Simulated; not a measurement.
System: brucite Mg(OH)2 (model structure). Method: PBE-D3(BJ) (plane waves, PAW).

Rigid layers of the crystal as relaxed at this level are moved apart or together:

```tsv
run	k mesh	layer repeat (Å)	energy against free layers (meV/Å²)	gap on the mesh (eV)
1	12×12×8	4.47	-35.67	4.692
2	12×12×8	4.62	-36.90	4.494
3	12×12×8	4.77	-35.75	4.291
4	12×12×8	4.97	-32.32	4.030
5	12×12×6	5.27	-25.95	3.683
6	12×12×6	5.77	-16.69	3.262
7	12×12×6	6.77	-6.70	2.880
8	12×12×4	8.77	-1.45	2.870
```

The lowest energy of these points lies at a layer repeat of 4.62 Å.

A model structure was made by putting elements into a prototype or built by hand; here it ended with the formula and space group of a phase in our tables.

The program is a first-principles code.
